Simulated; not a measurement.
Base system: HgS (space group P3_221, No. 154; a = 4.465 Å, c = 9.758 Å; made of chains). Axes: x lies along a and z along c of the hexagonal cell.

Now apply this change: tensor shear ε_yz = +0.99 % (engineering shear γ = 0.0198); the atoms relax in the strained cell.

Levels (PAW): PBE (420 eV, scalar-relativistic without spin-orbit coupling); HSE06 (420 eV, scalar-relativistic without spin-orbit coupling); PBE+SOC (420 eV, noncollinear with spin-orbit coupling).

One geometry, relaxed with PBE, under each level:

| level | band gap | lowest conduction level above the VBM at special points | electron mass | pressure |
|---|---|---|---|---|
| PBE | 1.83 eV | Γ 1.83 eV; Y₂ 2.37 eV; V₂ 2.37 eV | 1.2 mₑ along x, 1.1 mₑ along y, 0.43 mₑ along z (at Γ) | 0.01 GPa |
| HSE06 | ? | ? | – | – |
| PBE+SOC | 1.83 eV | Γ 1.83 eV; Y₂ 2.31 eV; V₂ 2.32 eV; L₂ 2.45 eV | 1.3 mₑ along x, 1.2 mₑ along y, 0.44 mₑ along z (at Γ) | -0.45 GPa |

Task: Give the withheld HSE06 results.

Result: 
- HSE06, band gap: 2.77 eV
- HSE06, lowest conduction level above the VBM at special points: Γ 2.77 eV; Y₂ 3.40 eV; V₂ 3.40 eV

Single points use the geometry relaxed with PBE. HSE06 was sampled on its mesh, a few special points and the semilocal edge points, so its gap is an upper bound. The spin-orbit shifts are approximate. Spin-orbit coupling, missing from the scalar runs, can matter with Hg. Masses are band curvatures over ±0.01 Å⁻¹ around the edge. Stability against distortions was not tested. No dispersion term is included, though the crystal is made of layers, chains or molecules, so its spacings can come out too wide. Labels are those of the standard path for the cell's own space group.
